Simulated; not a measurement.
```xyz
28
Lattice="4.6965 0.0000 0.0000 0.0000 6.6248 0.0000 0.0000 0.0000 32.8677" Properties=species:S:1:pos:R:3 pbc="T T T"
Cd     0.0000    -0.0088    -0.0024
Te     2.3482     1.6384    -0.0037
Cd     2.3482     3.2986     2.3345
Te     0.0000     4.9488     2.3315
Cd     0.0000    -0.0149     4.6703
Te     2.3482     1.6348     4.6702
Cd     2.3482     3.2976     7.0071
Te     0.0000     4.9474     7.0071
Cd     0.0000    -0.0149     9.3439
Te     2.3482     1.6348     9.3440
Cd     2.3482     3.2986    11.6796
Te     0.0000     4.9488    11.6826
Cd     0.0000    -0.0088    14.0165
Te     2.3482     1.6384    14.0179
Hg     2.3482     3.3171    16.3599
Te     0.0000     4.9793    16.3717
Hg     0.0000     0.0157    18.7212
Te     2.3482     1.6767    18.7260
Hg     2.3482     3.3289    21.0796
Te     0.0000     4.9936    21.0828
Hg     0.0000     0.0161    23.4409
Te     2.3482     1.6823    23.4409
Hg     2.3482     3.3289    25.8023
Te     0.0000     4.9936    25.7990
Hg     0.0000     0.0157    28.1607
Te     2.3482     1.6767    28.1559
Hg     2.3482     3.3171    30.5219
Te     0.0000     4.9793    30.5101
```

These are PBE (plane waves to 420 eV, PAW) values and carry that method's errors. Spin–orbit coupling is left out; with elements this heavy it can move edges by tenths of an eV. Its k-point mesh 7×5×1, Fermi–Dirac width 0.01 eV.

Task: This cell holds two materials in layers. Name them, and give its gap.

Result: A (110) superlattice of 7 layers of CdTe and 7 of HgTe (both in the zinc blende type), in-plane lattice that of InSb; the cell holds Cd7Te14Hg7; the substrate's cell, relaxed on its own mesh, departs from cubic by 0.3 %.
| Item | Value |
|---|---|
| strain of bulk CdTe held on this lattice, in plane and along the normal | +0.37 and +0.11 %, then -0.18 % |
| PBE gap of the superlattice over the mesh and listed points off it | under 0.05 eV |
